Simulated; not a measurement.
# A computed series for ZnSnP2: pressure series

Start from ZnSnP2 in the chalcopyrite structure (space group I-42d, No. 122; a = 5.702 Å, c = 11.436 Å).

Cell and atoms are relaxed at each pressure.

The values are results of PBE, no SOC, earlier PAW set, not measurements.

```
pressure (GPa)  volume per atom (Å³/atom)
--------------  -------------------------
-2                                 24.031
-1                                      ?
0                                  23.242
1.8                                22.644
4.2                                21.959
9                                  20.859
18                                 19.361
45                                 16.723
60                                 15.786
```

Q: Fit the third-order Birch–Murnaghan form P(V) = (3B₀/2)[(V₀/V)^(7/3) − (V₀/V)^(5/3)]·[1 + (3/4)(B₀′ − 4)((V₀/V)^(2/3) − 1)] (squares taken in P) to the rows shown and predict the withheld row.

A: Least squares on the printed values gives V₀ = 23.240 Å³/atom, B₀ = 66.0 GPa, B₀′ = 4.4; this predicts 23.607 Å³/atom, and the run gives 23.618 Å³/atom, 0.011 higher.

Load acts through the strain it causes; cell and atoms are relaxed under it. No phonon test of stability was made. Competing high-pressure phases were not computed.
